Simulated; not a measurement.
Cell of (LaScO3)1/(NaNbO3)2 cubic perovskite (001) superlattice on SrTiO3 (LaScO3 and NaNbO3 held in this type, which need not be the stable form; untilted, as the cell's symmetry holds it, where a distortion can lie lower), relaxed at this level with a, b, angles of the cell held:

```xyz
15
Lattice="3.9365 0.0000 0.0000 0.0000 3.9365 0.0000 0.0000 0.0000 12.4962" Properties=species:S:1:pos:R:3 pbc="T T T"
La     0.0000     0.0000     0.3050
O      1.9682     1.9682    -0.2104
Sc     1.9682     1.9682     2.3094
O      1.9682     0.0000     1.7642
O      0.0000     1.9682     1.7642
Na     0.0000     0.0000     4.5668
O      1.9682     1.9682     4.3413
Nb     1.9682     1.9682     6.3077
O      1.9682     0.0000     6.3390
O      0.0000     1.9682     6.3390
Na     0.0000     0.0000     8.3053
O      1.9682     1.9682     8.3305
Nb     1.9682     1.9682    10.3333
O      1.9682     0.0000    10.3663
O      0.0000     1.9682    10.3663
```

Level of theory: PBE (plane waves to 420 eV, PAW). No spin–orbit coupling; the runs are not spin-polarised. Its k-point mesh 9×9×3, Fermi–Dirac width 0.05 eV.

Problem. Give the plane-averaged electrostatic potential energy of an electron along the normal (the smooth PAW potential), about its mean over the cell.

Solution. 
```
z (Å) | V (eV)
    0.000 | ########## -5.51
    0.139 | ########### -4.96
    0.278 | ############ -3.99
    0.417 | ############## -2.94
    0.555 | ############### -2.22
    0.694 | ################ -1.52
    0.833 | ################## -0.44
    0.972 | #################### 0.93
    1.111 | ##################### 1.74
    1.250 | #################### 1.10
    1.388 | ################## -0.31
    1.527 | ############### -2.01
    1.666 | ############# -3.62
    1.805 | ########### -4.77
    1.944 | ########## -5.19
    2.083 | ########### -4.77
    2.222 | ############# -3.57
    2.360 | ################ -1.66
    2.499 | ################### 0.14
    2.638 | ##################### 1.43
    2.777 | ####################### 2.83
    2.916 | ######################### 4.13
    3.055 | ########################### 5.24
    3.193 | ############################ 6.08
    3.332 | ############################# 6.72
    3.471 | ############################## 7.06
    3.610 | ############################## 7.08
    3.749 | ############################# 6.38
    3.888 | ########################### 5.07
    4.027 | ######################## 3.41
    4.165 | ##################### 1.54
    4.304 | ################### -0.07
    4.443 | ################# -0.89
    4.582 | ################## -0.67
    4.721 | ################### 0.52
    4.860 | ###################### 2.33
    4.998 | ######################### 4.18
    5.137 | ########################### 5.16
    5.276 | ########################### 5.19
    5.415 | ########################## 4.40
    5.554 | ####################### 2.90
    5.693 | ################### 0.31
    5.832 | ############# -3.42
    5.970 | ####### -7.04
    6.109 | ### -9.92
    6.248 |  -11.58
    6.387 |  -11.64
    6.526 | ### -10.05
    6.665 | ####### -7.14
    6.803 | ############# -3.46
    6.942 | ################### 0.50
    7.081 | ######################## 3.53
    7.220 | ########################### 5.20
    7.359 | ############################# 6.18
    7.498 | ############################# 6.56
    7.637 | ############################# 6.30
    7.775 | ########################### 4.94
    7.914 | ####################### 2.92
    8.053 | #################### 0.87
    8.192 | ################## -0.62
    8.331 | ################# -1.09
    8.470 | ################## -0.36
    8.609 | ##################### 1.29
    8.747 | ######################## 3.35
    8.886 | ########################### 5.24
    9.025 | ############################# 6.43
    9.164 | ############################# 6.56
    9.303 | ############################ 6.12
    9.442 | ########################### 5.07
    9.580 | ######################## 3.43
    9.719 | #################### 0.73
    9.858 | ############## -3.09
    9.997 | ######## -6.80
   10.136 | ### -9.74
   10.275 |  -11.47
   10.414 |  -11.57
   10.552 | ### -10.04
   10.691 | ####### -7.18
   10.830 | ############# -3.55
   10.969 | ################### 0.35
   11.108 | ######################## 3.29
   11.247 | ########################## 4.84
   11.385 | ############################ 5.60
   11.524 | ############################ 5.69
   11.663 | ########################## 4.87
   11.802 | ######################## 3.11
   11.941 | #################### 0.82
   12.080 | ################ -1.71
   12.219 | ############ -3.89
   12.357 | ########## -5.22
```
